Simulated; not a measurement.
Starting structure for a constructed model of the (000-1) surface of wurtzite AlN, N-terminated, 2x2 O adatom at T4 (bottom of the slab: 3 H on 4 bottom sites).

```yaml
crystal:
  lattice:
    - [6.26051, 0.00000, 0.00000]
    - [-3.13025, 5.42176, 0.00000]
    - [0.00000, 0.00000, 30.00000]
  atoms:
    - { symbol: Al, position: [0.33333, 0.16667, 0.32623] }
    - { symbol: Al, position: [0.83333, 0.16667, 0.32623] }
    - { symbol: Al, position: [0.33333, 0.66667, 0.32623] }
    - { symbol: Al, position: [0.83333, 0.66667, 0.32623] }
    - { symbol: N, position: [0.16667, 0.33333, 0.34604] }
    - { symbol: N, position: [0.66667, 0.33333, 0.34604] }
    - { symbol: N, position: [0.16667, 0.83333, 0.34604] }
    - { symbol: N, position: [0.66667, 0.83333, 0.34604] }
    - { symbol: Al, position: [0.16667, 0.33333, 0.40986] }
    - { symbol: Al, position: [0.66667, 0.33333, 0.40986] }
    - { symbol: Al, position: [0.16667, 0.83333, 0.40986] }
    - { symbol: Al, position: [0.66667, 0.83333, 0.40986] }
    - { symbol: N, position: [0.33333, 0.16667, 0.42968] }
    - { symbol: N, position: [0.83333, 0.16667, 0.42968] }
    - { symbol: N, position: [0.33333, 0.66667, 0.42968] }
    - { symbol: N, position: [0.83333, 0.66667, 0.42968] }
    - { symbol: Al, position: [0.33333, 0.16667, 0.49350] }
    - { symbol: Al, position: [0.83333, 0.16667, 0.49350] }
    - { symbol: Al, position: [0.33333, 0.66667, 0.49350] }
    - { symbol: Al, position: [0.83333, 0.66667, 0.49350] }
    - { symbol: N, position: [0.16667, 0.33333, 0.51332] }
    - { symbol: N, position: [0.66667, 0.33333, 0.51332] }
    - { symbol: N, position: [0.16667, 0.83333, 0.51332] }
    - { symbol: N, position: [0.66667, 0.83333, 0.51332] }
    - { symbol: Al, position: [0.16667, 0.33333, 0.57714] }
    - { symbol: Al, position: [0.66667, 0.33333, 0.57714] }
    - { symbol: Al, position: [0.16667, 0.83333, 0.57714] }
    - { symbol: Al, position: [0.66667, 0.83333, 0.57714] }
    - { symbol: N, position: [0.33333, 0.16667, 0.59695] }
    - { symbol: N, position: [0.83333, 0.16667, 0.59695] }
    - { symbol: N, position: [0.33333, 0.66667, 0.59695] }
    - { symbol: N, position: [0.83333, 0.66667, 0.59695] }
    - { symbol: Al, position: [0.33333, 0.16667, 0.66077] }
    - { symbol: Al, position: [0.83333, 0.16667, 0.66077] }
    - { symbol: Al, position: [0.33333, 0.66667, 0.66077] }
    - { symbol: Al, position: [0.83333, 0.66667, 0.66077] }
    - { symbol: N, position: [0.16667, 0.33333, 0.68059] }
    - { symbol: N, position: [0.66667, 0.33333, 0.68059] }
    - { symbol: N, position: [0.16667, 0.83333, 0.68059] }
    - { symbol: N, position: [0.66667, 0.83333, 0.68059] }
    - { symbol: H, position: [0.33333, 0.16667, 0.27356] }
    - { symbol: H, position: [0.83333, 0.16667, 0.27356] }
    - { symbol: H, position: [0.33333, 0.66667, 0.27356] }
    - { symbol: O, position: [0.33333, 0.16667, 0.72644] }
```

All values below come from PBE (plane waves to 420 eV, PAW).

Model: 44-atom slab, 13.6 Å thick at the start with caps and adatoms (thin: gaps and levels are the slab's own), 4x4x1 mesh, Fermi-Dirac 0.025 eV, dipole correction, 8 atoms held, the rest relaxed; start symmetry kept, larger cells not searched; spin-polarised, no spin-orbit, no U. Held atoms (counted from 1): 9, 10, 11, 12, 13, 14, 15, 16.

Question: Which atoms move most when this structure relaxes, how far, and what energy is gained?

Answer: the energy falls by 2.80 eV. It is one candidate, not shown to be the stable structure of the face. Moves over a fifth of the largest (Å, atoms counted from 1):

```
atom     Δx     Δy     Δz
----  -----  -----  -----
O44    0.63  -0.37  -0.45
N37   -0.16   0.09  -0.29
Al33  -0.19   0.11  -0.23
Al4    0.00   0.00   0.30
N38   -0.15  -0.22  -0.07
N39    0.12   0.23  -0.07
Al36  -0.04   0.02   0.23
```

Path of the relaxation:

| step | E − E_final (eV) |
|---|---|
| 1 | 2.803 |
| 3 | 1.363 |
| 5 | 0.938 |
| 7 | 0.425 |
| 8 | 0.219 |
| 10 | 0.014 |
| 12 | 0.001 |
| 14 | 0.000 |
